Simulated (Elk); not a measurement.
**Elk run on CaO (Fm-3m, 2 atoms in the cell): self-consistent single point**

Method of the run: PBEsol, all-electron FP-LAPW, Elk's shipped species files, default APW+lo basis run with Elk 10.2.4.

The input file:

```
tasks
  0

xctype
  22

rgkmax
  7.0

stype
  0

swidth
  0.0001

scale
  6.423443808

avec
    0.0000000000    0.7071067812    0.7071067812
    0.7071067812    0.0000000000    0.7071067812
    0.7071067812    0.7071067812    0.0000000000

atoms
  2   : nspecies
  'Ca.in'   : spfname
  1   : natoms; atposl, bfcmt below
  0.0000000000  0.0000000000  0.0000000000    0.0 0.0 0.0
  'O.in'   : spfname
  1   : natoms; atposl, bfcmt below
  0.5000000000  0.5000000000  0.5000000000    0.0 0.0 0.0

ngridk
  10 10 10

vkloff
  0.5 0.5 0.5
```

Log, with long lists cut:

```
│ Elk code version 10.2.4 │

All units are atomic (Hartree, Bohr, etc.)

│ Ground-state run starting from atomic densities │

Lattice vectors :
   0.000000000       4.542060675       4.542060675
   4.542060675       0.000000000       4.542060675
   4.542060675       4.542060675       0.000000000

Unit cell volume      :    187.4082866
Brillouin zone volume :    1.323581886

Muffin-tin inner radius fraction :   0.1000000000E-01

Nuclei treated as point charges

Species :    1 (Ca)
 parameters loaded from : Ca.in
 name : calcium
 nuclear charge    :   -20.00000000
 electronic charge :    20.00000000
 atomic mass :    73057.72469
 muffin-tin radius :    2.400000000
 number of radial points in muffin-tin :    497
 atomic positions (lattice), magnetic fields (Cartesian) :
   1 :   0.00000000  0.00000000  0.00000000    0.00000000  0.00000000  0.00000000

Species :    2 (O)
 parameters loaded from : O.in
 name : oxygen
 nuclear charge    :   -8.000000000
 electronic charge :    8.000000000
 atomic mass :    29165.12202
 muffin-tin radius :    1.800000000
 number of radial points in muffin-tin :    297
 atomic positions (lattice), magnetic fields (Cartesian) :
   1 :   0.50000000  0.50000000  0.50000000    0.00000000  0.00000000  0.00000000

Total number of atoms per unit cell :    2

Spin treatment :
 spin-unpolarised

Number of Bravais lattice symmetries :   48
Number of crystal symmetries         :   48
Crystal has inversion symmetry
Real symmetric eigensolver will be used

k-point grid :     10    10    10
k-point offset :   0.5000000000      0.5000000000      0.5000000000
k-point set is reduced with full crystal symmetry group
Total number of k-points :      110

Muffin-tin radius times maximum |G+k| :    7.000000000
 using average radius
Maximum |G+k| for APW functions       :    3.333333333
Maximum (1/2)|G+k|²                   :    5.555555556
Maximum |G| for potential and density :    12.00000000
 potential will be trimmed for |G| > 2 gkmax
Constant for pseudocharge density :    7
Radial integration step length :    4

G-vector grid sizes :     25    25    25
Number of G-vectors :     5577

Maximum angular momentum used for
 APW functions                      :    8
 outer part of muffin-tin           :    6
 inner part of muffin-tin           :    1

Total nuclear charge    :   -28.00000000
Total core charge       :    12.00000000
Total valence charge    :    16.00000000
Total excess charge     :    0.000000000
Total electronic charge :    28.00000000

Effective Wigner radius, rₛ :    1.169088486

Number of empty states         :    8
Total number of valence states :   16
Total number of core states    :   12

Total number of local-orbitals :   13

Exchange-correlation functional :     22     0     0
 PBEsol, Phys. Rev. Lett. 100, 136406 (2008)
 gradient requirement :    1
 generalised gradient approximation (GGA)

Smearing type :    0
 Gaussian
Smearing width :   0.1000000000E-03
Effective electronic temperature (K) :    31.57750248

Mixing type :    3
 Broyden mixing, J. Phys. A: Math. Gen. 17, L317 (1984)

Kohn-Sham potential initialised from atomic data

│ Self-consistent loop started │
│ Loop number : 1 │
 total energy                :     -759.150684051
│ Loop number : 2 │
 total energy                :     -759.084079112
RMS change in Kohn-Sham potential (target) :    1.515062085     (  0.1000000000E-05)
Absolute change in total energy (target)   :   0.6660493965E-01 (  0.1000000000E-03)
│ Loop number : 3 │
 total energy                :     -759.006497688
RMS change in Kohn-Sham potential (target) :    1.474931395     (  0.1000000000E-05)
Absolute change in total energy (target)   :   0.9423265863E-01 (  0.1000000000E-03)
│ Loop number : 4 │
 total energy                :     -756.505792914
RMS change in Kohn-Sham potential (target) :   0.6488592533     (  0.1000000000E-05)
Absolute change in total energy (target)   :    2.524262938     (  0.1000000000E-03)
│ Loop number : 5 │
 total energy                :     -755.257881852
RMS change in Kohn-Sham potential (target) :   0.1997846824     (  0.1000000000E-05)
Absolute change in total energy (target)   :    1.878976797     (  0.1000000000E-03)
│ Loop number : 6 │
 total energy                :     -754.871847162
RMS change in Kohn-Sham potential (target) :   0.4981763133E-01 (  0.1000000000E-05)
Absolute change in total energy (target)   :   0.8557788892     (  0.1000000000E-03)
│ Loop number : 7 │
 total energy                :     -754.743157673
RMS change in Kohn-Sham potential (target) :   0.1399054065E-01 (  0.1000000000E-05)
Absolute change in total energy (target)   :   0.3426342107     (  0.1000000000E-03)
│ Loop number : 8 │
 total energy                :     -754.752352778
RMS change in Kohn-Sham potential (target) :   0.3654961046E-02 (  0.1000000000E-05)
Absolute change in total energy (target)   :   0.7646344780E-01 (  0.1000000000E-03)
│ Loop number : 9 │
 total energy                :     -754.745013158
RMS change in Kohn-Sham potential (target) :   0.1046377597E-02 (  0.1000000000E-05)
Absolute change in total energy (target)   :   0.2645548178E-01 (  0.1000000000E-03)
│ Loop number : 10 │
 total energy                :     -754.743255147
RMS change in Kohn-Sham potential (target) :   0.1467129118E-03 (  0.1000000000E-05)
Absolute change in total energy (target)   :   0.8371882071E-02 (  0.1000000000E-03)
│ Loop number : 11 │
 total energy                :     -754.741893953
RMS change in Kohn-Sham potential (target) :   0.1701101650E-03 (  0.1000000000E-05)
Absolute change in total energy (target)   :   0.3454164573E-02 (  0.1000000000E-03)
│ Loop number : 12 │
 total energy                :     -754.741151948
RMS change in Kohn-Sham potential (target) :   0.2457190545E-04 (  0.1000000000E-05)
Absolute change in total energy (target)   :   0.1605546273E-02 (  0.1000000000E-03)
│ Loop number : 13 │
 total energy                :     -754.740973283
RMS change in Kohn-Sham potential (target) :   0.5165495523E-05 (  0.1000000000E-05)
Absolute change in total energy (target)   :   0.5800514988E-03 (  0.1000000000E-03)
│ Loop number : 14 │
 total energy                :     -754.740959917
RMS change in Kohn-Sham potential (target) :   0.1986782792E-05 (  0.1000000000E-05)
Absolute change in total energy (target)   :   0.1583789699E-03 (  0.1000000000E-03)
│ Loop number : 15 │
 total energy                :     -754.740952795
RMS change in Kohn-Sham potential (target) :   0.9172702097E-06 (  0.1000000000E-05)
Absolute change in total energy (target)   :   0.4671584634E-04 (  0.1000000000E-03)
Convergence targets achieved

│ Loop number : 16 │

Energies :
 Fermi                       :     0.134641273468
 sum of eigenvalues          :     -431.422272442
 electron kinetic            :      759.519683421
 core electron kinetic       :      697.964188694
 Coulomb                     :     -1470.53846787
 Coulomb potential           :     -1133.85922248
 nuclear-nuclear             :     -112.070676709
 electron-nuclear            :     -1583.07635985
 Hartree                     :      224.608568684
 Madelung                    :     -903.608856632
 xc potential                :     -57.0827333835
 exchange                    :     -42.4647228796
 correlation                 :     -1.25743847980
 total energy                :     -754.740945810

Density of states at Fermi energy :   0.8111017563E-05
 (states/Hartree/unit cell)

Estimated indirect band gap :   0.1474670457
 from k-point      1 to k-point     41
Estimated direct band gap   :   0.1607901083
 at k-point     41

Charges :
 core                        :    12.00000000
 valence                     :    16.00000000
 interstitial                :    2.022334367
 muffin-tins (core leakage)
  species :    1 (Ca)
   atom    1                 :    18.31889748     (  0.1982515130E-07)
  species :    2 (O)
   atom    1                 :    7.658768155     (  0.8742262025E-08)
 total in muffin-tins        :    25.97766563
 total calculated charge     :    28.01660634
 total charge                :    28.00000000
 error                       :   0.1660634160E-01

│ Self-consistent loop stopped │
```

The run converged in 16 iterations. The count includes the last loop, which Elk runs after its targets are met.

The starting cell comes from a database of computed structures (which also holds hypothetical and non-ambient phases and stackings), without a prior relaxation at this level. Values depend on the basis (sphere radii, cutoffs, local orbitals), which need not be converged. The shifted mesh does not hold Γ, so a gap read on it misses any band edge there.
